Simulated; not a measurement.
Cell and atoms of amorphous Ti20O41Ag2:

```
CELL_PARAMETERS angstrom
      8.68508    -0.10481     0.03402
     -0.10481     9.52542     0.25211
      0.03402     0.25211     9.48471
ATOMIC_POSITIONS crystal
  Ti 0.81002 0.30443 0.99225
  Ti 0.87708 0.70229 0.01253
  Ti 0.96194 0.87485 0.65414
  Ti 0.24112 0.70394 0.81524
  Ti 0.19306 0.58472 0.19300
  Ti 0.28170 0.84362 0.44608
  Ti 0.68341 0.89937 0.40787
  Ti 0.87865 0.53181 0.73268
  Ti 0.63966 0.78467 0.78844
  Ti 0.47808 0.10402 0.90812
  Ti 0.18566 0.47987 0.56927
  Ti 0.42543 0.22654 0.51115
  Ti 0.90419 0.60497 0.37802
  Ti 0.16259 0.89578 0.10002
  Ti 0.11702 0.11641 0.41459
  Ti 0.72895 0.26003 0.31502
  Ti 0.11418 0.23637 0.08389
  Ti 0.44708 0.37889 0.12263
  Ti 0.84777 0.22703 0.62343
  Ti 0.54070 0.41708 0.75439
  O  0.87433 0.50553 0.93520
  O  0.66325 0.36761 0.14190
  O  0.32172 0.96669 0.99577
  O  0.47921 0.28747 0.32901
  O  0.35213 0.21996 0.04853
  O  0.57180 0.95410 0.82359
  O  0.06670 0.93010 0.47679
  O  0.91290 0.26631 0.16898
  O  0.96311 0.61410 0.17815
  O  0.92678 0.19550 0.43513
  O  0.72699 0.86805 0.59759
  O  0.94571 0.66076 0.56590
  O  0.40601 0.55929 0.20340
  O  0.74909 0.33763 0.77122
  O  0.69507 0.07069 0.30454
  O  0.65458 0.22378 0.53263
  O  0.67361 0.57837 0.69744
  O  0.66225 0.16164 0.97788
  O  0.96904 0.88253 0.03830
  O  0.40359 0.43802 0.59407
  O  0.14653 0.86073 0.74616
  O  0.19331 0.70174 0.01240
  O  0.13859 0.07628 0.22331
  O  0.44968 0.21821 0.74767
  O  0.33406 0.04774 0.48401
  O  0.11988 0.52834 0.38293
  O  0.79651 0.77210 0.32698
  O  0.44472 0.70442 0.79062
  O  0.21216 0.27989 0.49578
  O  0.87682 0.74496 0.80487
  O  0.98363 0.38849 0.62563
  O  0.48866 0.83127 0.38228
  O  0.92022 0.06115 0.69213
  O  0.20791 0.78921 0.27039
  O  0.48422 0.44619 0.92811
  O  0.26950 0.69049 0.55404
  O  0.67641 0.73350 0.99344
  O  0.19004 0.41072 0.12009
  O  0.77846 0.45550 0.39181
  O  0.00659 0.23347 0.92700
  O  0.14697 0.54212 0.75901
  Ag 0.50438 0.81107 0.13580
  Ag 0.54773 0.57316 0.41562
```

Methods: PBE, scalar-relativistic without spin-orbit coupling; r2SCAN, scalar-relativistic without spin-orbit coupling; HSE06, scalar-relativistic without spin-orbit coupling. Neutral PBE cell, which sets geometry, pressure and energy: sampling: a 2×2×2 Γ-centred mesh; Fermi-Dirac width 0.02 eV; no spin polarisation. Exact exchange is cut at the faces of this 9 Å cell, which leaves hybrid gaps a finite-size error.

It comes from a melt-quench run on a machine-learned potential (CHGNet), relaxed afterwards by DFT. O atoms were pushed apart under 1.9 Å during the dynamics, to hinder bonds among them. The hot cell started wider than the set density and was brought back towards it in steps. It is the lowest in DFT energy of 2 quenches. It is a model cell: composition and starting density were chosen by hand, and all elements were melted together. No dispersion term was used. Its density started from a set value of 3.87 and ended at 3.87 g/cm³. The simulated quench (nominally 240 K/ps over its main leg) is rapid and tends to freeze in more defects than a deposited or slowly cooled glass has. One small periodic cell is one sample of the glass; other quenches scatter about these values. The volume was held where the preparation left it and the shape relaxed.

Problem. Give the pressure, the energy against reference phases and the spacing of the highest filled and lowest empty levels.

Solution. 
```json
{
  "Pressure on a 2×2×2 Γ-centred mesh": "-0.9 kbar",
  "Largest force and stress component on that mesh (the relaxation ran on the zone centre alone)": "0.16 eV/Å and 0.1 GPa",
  "Energy relative to anatase TiO2 + Ag2O (Pn-3m) (lowest mix at this level among the phases computed, not always the ambient ones)": "0.122 eV/atom",
  "Level gap on a 2×2×2 Γ-centred mesh (PBE)": "2.20 eV",
  "Level gap at the zone centre (PBE)": "2.34 eV",
  "Level gap at the zone centre (r2SCAN)": "2.61 eV",
  "Level gap at the zone centre (HSE06)": "3.88 eV",
  "Distance between the nearest levels spread over more than a fifth of the atoms or a third of the atoms of their main element (six at least) (PBE, zone centre)": "2.66 eV"
}
```

Problem. At PBE and the zone centre, how localised are the states just below and above the Fermi level (participation number: the atoms over which a state spreads)?

Solution. The highest filled state is spread over 3.3 atoms' worth, largest on Ag63, with weights by element (charge in smoothed Voronoi cells) Ag 0.53, O 0.42, Ti 0.05. The lowest empty state is spread over 14.5 atoms' worth, largest on Ti5, with weights by element (charge in smoothed Voronoi cells) Ti 0.82, O 0.18, Ag 0.00.

At PBE the levels at the filled edge of the gap are localised (band-tail or defect states), and the nearest spread-out levels lie 2.7 eV apart at the zone centre.

Bonds are counted up to Ti-Ti 3.12 Å, Ti-O 2.52 Å, Ti-Ag 3.16 Å, O-O 1.58 Å, O-Ag 2.53 Å, Ag-Ag 3.19 Å. Two cations that share two anions don't count as bonded, nor two that share one unless they lie closer than Ti-Ti 3.04 Å, Ti-Ag 3.07 Å, Ag-Ag 3.10 Å.

Added carriers, by PBE, scalar-relativistic without spin-orbit coupling on the zone centre alone. Charged cells keep the cell fixed and stand in a uniform background, with no image correction, at a width of 0.01 eV; where the count is odd the moment is locked at 1 μB, unless the neutral cell bore moments. Each starts from the undistorted neutral geometry alone. PBE's self-interaction favours spread-out carriers, so it can miss traps that a hybrid finds.

Problem. What happens at PBE when the cell takes an extra electron and the atoms relax?

Solution. Relaxation lowers the charged cell by 0.11 eV. The largest moves are O58 0.26 Å, O23 0.17 Å, O42 0.15 Å, O33 0.14 Å. The level that holds the added charge spreads over 7.8 atoms' worth, most on Ti14 (weight 0.27): a partly localised carrier. No bond crosses its cut-off with a change of over 0.15 Å (metal-metal contacts aside). Made neutral again at that geometry, the cell lies +0.25 eV from the neutral start.

Problem. What happens at PBE when the cell takes a hole and the atoms relax?

Solution. Relaxation lowers the charged cell by 0.23 eV. The largest moves are Ag63 0.43 Å, O52 0.30 Å, O24 0.26 Å, Ti12 0.21 Å. The level that was emptied spreads over 5.2 atoms' worth, most on Ag63 (weight 0.33): a localised (trapped) carrier, which neighbours of that atom can share. Bonds formed: O24-Ag63. Made neutral again at that geometry, the cell lies +0.65 eV from the neutral start.
